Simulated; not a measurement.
Run on SrIn2Pt (Cmcm, 8 atoms in the cell): zone-centre phonon calculation.

Level of theory: LDA (PW92), harder PAW files (source: dft) made with PBE (plane waves).

```xyz
8
Lattice="2.2535 -5.4901 0.0000 2.2535 5.4901 0.0000 0.0000 0.0000 7.9652" Properties=species:S:1:pos:R:3 pbc="T T T"
Sr     2.2535    -4.8135     5.9739
Sr     2.2535     4.8135     1.9913
In     2.2535    -1.6769     7.5338
In     2.2535     1.6769     0.4314
In     2.2535     1.6769     3.5512
In     2.2535    -1.6769     4.4140
Pt     2.2535     3.0780     5.9739
Pt     2.2535    -3.0780     1.9913
```

Reference input (self-consistent single point, DFT, LDA (PW92), plane waves, harder PAW files (source: dft) made with PBE): basis.ecutwfc = 710 eV; kpoints.mp_grid.grid = 6 6 3; kpoints.mp_grid.shift = 0.5 0.5 0.5; hamiltonian.xc = lda; hamiltonian.pseudopotentials = {kind: paw, source: dft}; scf.occupations.method = cold; scf.occupations.width = 0.1 eV. This run's input differs from it in these lines:

Input:
```diff
@@ -16,3 +16,3 @@
 basis:
-  ecutwfc: 710.0
+  ecutwfc: 495.0
 kpoints:
@@ -24,6 +24,4 @@
   occupations: { method: cold, width: 0.1 }
-output:
-  forces: true
-  eigenvalues: true
-  stress: true
+phonons:
+  method: dfpt
```

The program printed (abridged):

```
SCF iter   1: F=—  HF=-66758.612586 eV  |F-HF|=—  |Δ(HF+E_count)|=         —  Δρ=1.66e-1  dr2=1.18e2  ethr=3.10e-3  ⟨swp⟩=7.2  Hψ=10995  notcnv=0  defer=3
all-band conjugate gradients solve this SCF's bands
preconditioner: auto → Kerker (q_TF=auto, 2.577 Å⁻¹)
SCF iter   2: F=—  HF=-66747.707908 eV  |F-HF|=—  |Δ(HF+E_count)|=    1.09e1  S|Δr|=    0.00e0  Δρ=7.16e-2  dr2=2.09e1  ethr=3.10e-3  ⟨swp⟩=3.0  Hψ=5333  notcnv=0  defer=243
   [... lines left out ...]
SCF iter  12: F=—  HF=-66744.638190 eV  |F-HF|=—  |Δ(HF+E_count)|=  2.47e-10  S|Δr|=    0.00e0  Δρ=3.30e-7  dr2=3.04e-10  ethr=1.84e-12  ⟨swp⟩=2.4  Hψ=4104  notcnv=0  defer=240
SCF iter  13: F=—  HF=-66744.638190 eV  |F-HF|=—  |Δ(HF+E_count)|=  5.82e-11  S|Δr|=    0.00e0  Δρ=8.96e-8  dr2=2.48e-11  ethr=1.00e-12  ⟨swp⟩=1.0  Hψ=2532  notcnv=0  defer=240
SCF iter  14: F=-66744.638190 eV  HF=-66744.638190 eV  |F-HF|=0.00e0  |Δ(HF+E_count)|=  1.46e-11  S|Δr|=    0.00e0  Δρ=5.56e-8  dr2=3.80e-12  ethr=1.00e-12  ⟨swp⟩=12.6  Hψ=14637  notcnv=0
SCF 1 converged in 14 iterations: F = -66744.638190 eV  dr2 = 3.80e-12
DFPT response loops at Γ: preconditioner auto → Kerker (q_TF=auto, 2.577 Å⁻¹) (partly filled bands, converged f_vac=0.002) …
the run's response loops start from zero, take more passes and end by a threshold …
Stability not checked (fill_not_monotonic)
Free energy (F): -66744.638190 eV
   [... lines left out ...]
Fermi energy:    12.706868 eV
   [... lines left out ...]
  ASR residual per site (eV/Å²): 3.15e-4 3.15e-4 3.07e-4 3.07e-4 3.07e-4 3.07e-4 2.42e-4 2.42e-4
  Γ frequencies (cm⁻¹): 0.00 0.00 0.00 60.28 60.66 63.41 64.09 81.59 84.23 86.54 86.63 87.66 88.09 90.49 91.55 110.20 116.08 116.27 116.60 122.33 128.61 129.21 129.82 142.37
  non-analytic LO–TO correction: not included (Born effective charges unavailable; polar crystals: no LO–TO splitting at Γ)
```

The run converged in 14 iterations. 

Summary of the result:
| Item | Result |
|---|---|
| Free energy E − TS (on the zero of these files) | -66744.6382 eV |
| Fermi level (on the code's own zero) | 12.71 eV |
| Zone-centre frequencies (cm⁻¹; negative means imaginary) | 0, 0, 0, 60, 61, 63, 64, 82, 84, 87, 87, 88, 88, 90, 92, 110, 116, 116, 117, 122, 129, 129, 130, 142 |

The starting cell comes from a database of computed structures (which also holds hypothetical and non-ambient phases and stackings), without a prior relaxation at this level. Spin polarisation is off. The cutoff lies below the one recommended for these files.

Cost on one core of a shared machine: roughly 20 min.
